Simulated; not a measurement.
**A computed series for Ge: response to strain**

The parent structure is Ge in the diamond structure (space group Fd-3m, No. 227; a = 5.622 Å). Axes: x, y, z lie along the cube axes.

Strains are applied to the cell and any free atomic positions relax; under biaxial strain the out-of-plane vector relaxes too.

The values are results of plane-wave PAW DFT at the LDA level (unnamed code 420 eV), no SOC, not measurements.

Notes on the quantities. energy relative to the base: free energy F; pressure: mean of the normal stresses, compression positive.

```tsv
case	energy relative to the base	pressure	volume per atom
base	0 meV/atom	0.0 GPa	22.21 Å³
biaxial strain −2.08 %, plane normal [111], relaxed out of plane	+11 meV/atom	2.6 GPa	21.48 Å³
biaxial strain −1.67 %, plane normal [111], relaxed out of plane	+7.0 meV/atom	2.1 GPa	21.62 Å³
biaxial strain −1.25 %, plane normal [111], relaxed out of plane	+3.9 meV/atom	1.5 GPa	21.77 Å³
biaxial strain −0.83 %, plane normal [111], relaxed out of plane	+1.7 meV/atom	1.0 GPa	21.92 Å³
biaxial strain −0.42 %, plane normal [111], relaxed out of plane	+0.4 meV/atom	0.5 GPa	22.06 Å³
biaxial strain +0.42 %, plane normal [111], relaxed out of plane	+0.4 meV/atom	-0.5 GPa	22.36 Å³
biaxial strain +0.83 %, plane normal [111], relaxed out of plane	+1.6 meV/atom	-0.9 GPa	22.51 Å³
biaxial strain +1.25 %, plane normal [111], relaxed out of plane	+3.5 meV/atom	-1.3 GPa	22.65 Å³
biaxial strain +2.50 %, plane normal [111], relaxed out of plane	+14 meV/atom	-2.5 GPa	23.11 Å³
```

Stability against distortions was not tested.
